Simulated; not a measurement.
An input for cBN(111), H below, bare-slab alone, frozen as in the stack:

Input:
```yaml
crystal:
  lattice:
    - [2.546726472, 0.0, 0.0]
    - [-1.273363236, 2.205529821, 0.0]
    - [0.0, 0.0, 32.013]
  atoms:
    - { symbol: N, position: [0.333333333, 0.666666667, 0.319539728] }
    - { symbol: B, position: [0.666666667, 0.333333333, 0.3358286] }
    - { symbol: N, position: [0.666666667, 0.333333333, 0.383636224] }
    - { symbol: B, position: [0.0, 0.0, 0.400889161] }
    - { symbol: N, position: [0.0, 0.0, 0.448709092] }
    - { symbol: B, position: [0.333333333, 0.666666667, 0.466710687] }
    - { symbol: H, position: [0.333333333, 0.666666667, 0.28705341] }
  symmetry: { detect: true }
basis:
  ecutwfc: 420
  ecutrho_ratio: 4
  xc_grid: 2
kpoints:
  mp_grid: { grid: [18, 18, 1] }
hamiltonian:
  xc: pbe
  dispersion: d3bj
  pseudopotentials: { kind: paw }
scf:
  n_extra_bands: 13
  occupations: { method: fermi_dirac, width: 0.05 }
output:
  forces: true
  eigenvalues: true
efield:
  axis: 3
  dipole_correction: true
```

All values below come from PBE+D3(BJ) (plane waves to 420 eV, PAW). Scalar-relativistic, without spin–orbit coupling. Its k-point mesh 18×18×1, Fermi–Dirac width 0.05 eV. A dipole correction is on.

Write the closing report of this run, without the band table and long remarks, to eight decimals at most.


```
SCF converged after 13 iterations
Free energy (F): -1640.648555 eV
Harris-Foulkes:  -1640.648555 eV  (|F-HF|=4.36e-8)
Internal energy: -1640.628543 eV  (E = F + TS)
E sigma→0 (E₀):  -1640.638549 eV
Entropy (-TS):   -0.020013 eV (-2.859 meV/atom)
Fermi energy:    -0.348536 eV
Dipole field:    D = -0.078208 V/Å  (p = -0.077716 e·Å, saw-weighted, corrected)
Work function:   Φ+ = 5.7280 eV   Φ− = 3.2243 eV
Levels:          The Fermi level and band energies are counted from a zero that moves with the ramp; work functions are not
--- Per-component energies (eV) ---
  E_band       = -289.571403
  E_kinetic    = 566.571304
  E_local      = -34947.407509  (includes V_loc(G=0)·N_el)
  E_nonlocal   = 171.856128
  E_hartree    = 17171.689543
  E_xc         = -286.569477
  E_vxc        = -356.581083  (∫ρ·V_xc dr)
  E_paw        = -619.864912  (= ΣΔE_a)
  E_vpaw       = -67.996806  (= ΣTr[D̂ρ^β])
  E_aug_tail   = -0.000958  (compensation charges beyond the density's cutoff)
  E_efield     = 0.003039  (sawtooth field / dipole correction)
  E_vefield    = 0.593720  (∫n·V_field dr)
  E_ewald      = 16304.097489
  E_disp       = -1.003191  (pairwise vdW)
  E_smearing   = -0.020013  (= −TS)
  E_closure    = 0.000000  (closes the sum)
  Σ components = -1640.648555   (vs F -1640.648555, Δ=0.00e0)
--- Forces (eV/Å), atoms counted from 1 ---
  atom   1  N      0.00000000     0.00000000     0.17873517
  atom   2  B      0.00000000     0.00000000    -0.19308905
  atom   3  N      0.00000000    0.00000000     0.20117331
  atom   4  B      0.00000000     0.00000000    -0.36245153
  atom   5  N      0.00000000     0.00000000     1.24253407
  atom   6  B      0.00000000     0.00000000    -0.97270621
  atom   7  H      0.00000000     0.00000000    -0.09439350
  max |Σ_I F_I| component: 1.98e-4 eV/Å
```

Cost: roughly 16 core-seconds.
